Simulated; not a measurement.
Input:

```
Sr2WZnO6
1.0
    0.00000     3.95964     3.95964
    3.95964     0.00000     3.95964
    3.95964     3.95964     0.00000
Sr Zn W O
2 1 1 6
Direct
  0.75000   0.75000   0.75000
  0.25000   0.25000   0.25000
  0.50000   0.50000   0.50000
  0.00000   0.00000   0.00000
  0.75873   0.75873   0.24127
  0.24127   0.24127   0.75873
  0.24127   0.75873   0.75873
  0.75873   0.24127   0.24127
  0.75873   0.24127   0.75873
  0.24127   0.75873   0.24127
```

Calculation: PBEsol, rigid bands (plane waves, PAW, scalar-relativistic). Geometry: cell and atoms relaxed with PBEsol.

Problem. Predict the electron conductivity mass (n e² τ/σ) at 300 K, by direction if it differs.

Solution. 1.73 mₑ.

Problem. And the band gap?

Solution. 2.83 eV at this level; semilocal functionals usually fall short of the measured gap.

Rigid bands, one relaxation time for all states, no polarons. Spin-orbit coupling is left out; where it splits the top of the valence band it changes the hole mass and lowers the gap by about a third of the splitting.

Formula and space group known from diffraction (Crystallography Open Database), not checked to be the room-temperature form: Sr2WZnO6 (Fm-3m).
